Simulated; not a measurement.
Relaxation of the outer planes of the (100) surface of cubic BaSnO3 in its 1x1 cell (cut with top plane Ba + O, bottom plane Ba + O), relaxed from an ideal cut (the real face may reconstruct), outermost plane spacing 2.09 Å in the ideal cut (one of several cuts of this face), with 1 Ba, 1 O a cell over the bulk's ratio.

Calculation: PBE (plane waves to 420 eV, PAW).

Set-up: 17 atoms, Ba4O10Sn3, 12.5 Å thick at the start; mesh 6x6x1; 0.025 eV smearing; dipole correction on; all atoms relaxed; held to the start's symmetry, so lower structures may exist; no spin, no spin-orbit, no U.

```json
[
 {"plane": "1", "atoms": "Ba + O", "bulk spacing to the next (Å)": "2.088", "relaxed spacing (Å)": "?", "change (%)": "?", "rumpling (Å)": "?"},
 {"plane": "2", "atoms": "Sn + 2 O", "bulk spacing to the next (Å)": "2.088", "relaxed spacing (Å)": "2.104", "change (%)": "0.8", "rumpling (Å)": "0.03 (Sn outermost)"}
]
```

### Question
What belongs in the gaps?

### Answer

- 1, relaxed spacing (Å): 1.997
- 1, change (%): -4.3
- 1, rumpling (Å): 0.16 (O outermost)
